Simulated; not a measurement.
CaZn₂P₂ (P-3m1), PBEsol, rigid bands: band gap 0.72 eV, N_c = 3.42e19 cm⁻³ and N_v = 1.42e19 cm⁻³ at 300 K, conductivity masses along x (a = (3.98, 0.00, 0.00) Å; b = (-1.99, 3.45, 0.00) Å; c = (0.00, 0.00, 6.73) Å) of 0.243 mₑ (electrons) and 0.304 mₑ (holes). Take k_BT = 0.02585 eV.

### Question
What thermal injection velocity √(2k_BT/πm) limits a ballistic channel along the direction named?

### Answer
1.09e7 cm/s for electrons and 9.76e6 cm/s for holes, a ratio of √(m_h/m_e) = 1.12, for dilute carriers.

### Question
What built-in voltage has an abrupt junction with N_A = 1e17 and N_D = 1e17 cm⁻³, all dopants ionised?

### Answer
V_bi = E_g/e − (k_BT/e) ln(N_c N_v/(N_A N_D)) = 0.72 − 0.02585 × 10.79 = 0.44 V. It follows the computed gap one for one.

### Question
A film of it is 3 nm thick, with its normal along the direction named. Estimate the confinement energies in an infinite well.

### Answer
ħ²π²/(2m t²) = 0.376 eV·nm²/(m/mₑ × t²) gives 172 meV for electrons and 137 meV for holes, so the gap would widen to about 1.03 eV. Finite barriers and nonparabolic bands lower this, and with several valleys or bands the heaviest mass along the normal sets the lowest level, not this average.

Rigid, parabolic bands with the computed gap; masses take one relaxation time for all states. Spin-orbit coupling is left out; where it splits the top of the valence band, N_v and the p-type Seebeck coefficient come out somewhat high without it.

Formula and space group known from diffraction (Crystallography Open Database), not checked to be the room-temperature form: CaZn2P2 (P-3m1).
